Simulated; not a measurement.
A geometry from early in the relaxation of a constructed model of the (100) surface of fcc Pt, a pseudomorphic layer of Ni in the host's stacking (bottom of the slab: a bare face, its two planes held).

```
CELL_PARAMETERS angstrom
      2.80721     0.00000     0.00000
      0.00000     2.80721     0.00000
      0.00000     0.00000    28.00000
ATOMIC_POSITIONS crystal
  Pt 0.50000 0.50000 0.28956
  Pt 0.00000 0.00000 0.36045
  Pt 0.50000 0.50000 0.43135
  Pt 0.00000 0.00000 0.50224
  Pt 0.50000 0.50000 0.57313
  Pt 0.00000 0.00000 0.64402
  Ni 0.50000 0.50000 0.71044
```

Model: 7-atom slab, 11.8 Å thick at the start, 13x13x1 mesh, Fermi-Dirac 0.1 eV, dipole correction, one frame; start symmetry kept, larger cells not searched; spin-polarised, no spin-orbit, no U.

Q: Which of the free atoms feel forces over three tenths of the largest in PBE run with an electronic-structure code, and what are they? Held atoms (counted from 1): 1, 2.

A: 

| atom | Fx (eV/Å) | Fy | Fz |
|---|---|---|---|
| Pt6 | 0.00 | 0.00 | 1.26 |
| Ni7 | 0.00 | 0.00 | -1.17 |
